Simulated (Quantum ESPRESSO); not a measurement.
Worked example: self-consistent single point of LiH (Fm-3m, 2 atoms in the cell) in Quantum ESPRESSO.

Method: PBE0, PseudoDojo standard norm-conserving (PBE) pseudopotentials (plane waves; Quantum ESPRESSO 7.5).

```xyz
2
Lattice="0.0000 1.9793 1.9793 1.9793 0.0000 1.9793 1.9793 1.9793 0.0000" Properties=species:S:1:pos:R:3 pbc="T T T"
Li     0.0069     0.0111     0.0180
H      1.9862     1.9904     1.9973
```

Reference input (self-consistent single point, DFT, HSE06, plane waves, PseudoDojo standard norm-conserving (PBE) pseudopotentials): ecutwfc = 75 Ry; occupations = fixed; input_dft = hse; nqx1 = 5; nqx2 = 5; nqx3 = 5; potentials = {Li: Li.upf, H: H.upf}; K_POINTS = automatic 5 5 5 0 0 0; nbnd = 6; conv_thr = 1e-08 Ry; mixing_beta = 0.4. This run's input differs from it in these lines:

```diff
@@ -14,3 +14,3 @@
  nbnd = 6
- input_dft = 'hse'
+ input_dft = 'pbe0'
  nqx1 = 5
```

Output, abridged:

```
     Self-consistent Calculation

     iteration #  1     ecut=    75.00 Ry     beta= 0.40

     total energy              =     -15.63782208 Ry
     estimated scf accuracy    <       0.05153963 Ry

     iteration #  2     ecut=    75.00 Ry     beta= 0.40

     total energy              =     -15.63461028 Ry
     estimated scf accuracy    <       0.01105833 Ry

     iteration #  3     ecut=    75.00 Ry     beta= 0.40

     total energy              =     -15.63577434 Ry
     estimated scf accuracy    <       0.00003844 Ry

   [... 2 blocks of this kind left out ...]

     iteration #  6     ecut=    75.00 Ry     beta= 0.40

     total energy              =     -15.63578356 Ry
     estimated scf accuracy    <       0.00000002 Ry

     iteration #  7     ecut=    75.00 Ry     beta= 0.40

        [... the levels of the semilocal start and earlier exchange cycles left out ...]
     End of self-consistent calculation

     highest occupied, lowest unoccupied level (ev):    -0.5502    5.2503

!    total energy              =     -15.66411852 Ry
     estimated scf accuracy    <          2.6E-09 Ry

     convergence has been achieved in   1 iterations

     Using ACE for calculation of exact exchange
     ACE projected onto     6 (nbndproj) and applied to     6 (nbnd) bands

!!   total energy              =     -15.66411852 Ry
     Harris-Foulkes estimate   =     -15.66411852 Ry
     est. exchange err (dexx)  =          1.3E-09 Ry
     - averaged Fock potential =       2.00742341 Ry
     + Fock energy (ACE)       =      -1.00371743 Ry

     EXX self-consistency reached

     Forces acting on atoms (cartesian axes, Ry/au):

     atom    1 type  1   force =    -0.00000005   -0.00000007   -0.00000008
     atom    2 type  2   force =     0.00000005    0.00000007    0.00000008

     Total force =     0.000000     Total SCF correction =     0.000000

   JOB DONE.
```

The run converged in 18 iterations. Against the reference run the gap on the mesh goes from 5.066 to 5.800 eV. The Γ-centred 5 5 5 mesh misses the X point, where LiH has its direct gap, so both values are larger than the true gaps of these functionals.

The starting cell comes from a database of computed structures (which also holds hypothetical and non-ambient phases and stackings), without a prior relaxation at this level. Its lattice was rescaled by a random factor within 2.5 % of one.

Cost on one core of a shared machine: roughly 20 min.
